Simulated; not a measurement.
# MoP: response to strain

Take MoP (space group P-6m2, No. 187; a = 3.242 Å, c = 3.194 Å) as the base. Axes: x lies along a and z along c of the hexagonal cell.

Strains are applied to the cell and any free atomic positions relax; under biaxial strain the out-of-plane vector relaxes too; under stress the whole cell relaxes.

Calculations: PBE (PAW, scalar-relativistic without spin-orbit coupling).

Notes on the quantities. energy relative to the base: free energy F.

```json
[
 {"variant": "base", "energy relative to the base": "0 meV/atom", "shortest interatomic distance": "2.460 Å"},
 {"variant": "biaxial strain −1.57 %, plane normal [001], relaxed out of plane", "energy relative to the base": "–", "shortest interatomic distance": "2.449 Å"},
 {"variant": "biaxial strain +3.51 %, plane normal [001], relaxed out of plane", "energy relative to the base": "–", "shortest interatomic distance": "2.490 Å"},
 {"variant": "isotropic strain −2.17 %", "energy relative to the base": "___", "shortest interatomic distance": "2.407 Å"},
 {"variant": "isotropic strain +1.62 %", "energy relative to the base": "+23 meV/atom", "shortest interatomic distance": "2.500 Å"},
 {"variant": "uniaxial stress, 3 GPa tension along z", "energy relative to the base": "+1.1 meV/atom", "shortest interatomic distance": "2.465 Å"},
 {"variant": "uniaxial stress, 8 GPa tension along x", "energy relative to the base": "+12 meV/atom", "shortest interatomic distance": "2.457 Å"},
 {"variant": "uniaxial stress, 0.5 GPa compression along x", "energy relative to the base": "0.0 meV/atom", "shortest interatomic distance": "2.460 Å"},
 {"variant": "uniaxial stress, 8 GPa compression along z", "energy relative to the base": "+7.3 meV/atom", "shortest interatomic distance": "2.449 Å"},
 {"variant": "uniaxial stress, 2 GPa compression along x", "energy relative to the base": "+0.6 meV/atom", "shortest interatomic distance": "2.457 Å"}
]
```

**Question.** Some entries are withheld; estimate them.

**Answer.** 
- isotropic strain −2.17 %, energy relative to the base: +46 meV/atom

Without a gap, meshes like the base's 16×16×15 leave anisotropic stresses uncertain by several tenths of a GPa, and small strain energies with them. Stability under load was not tested beyond the relaxation. The final runs are not spin-polarised. An odd electron count without spin: MoP.
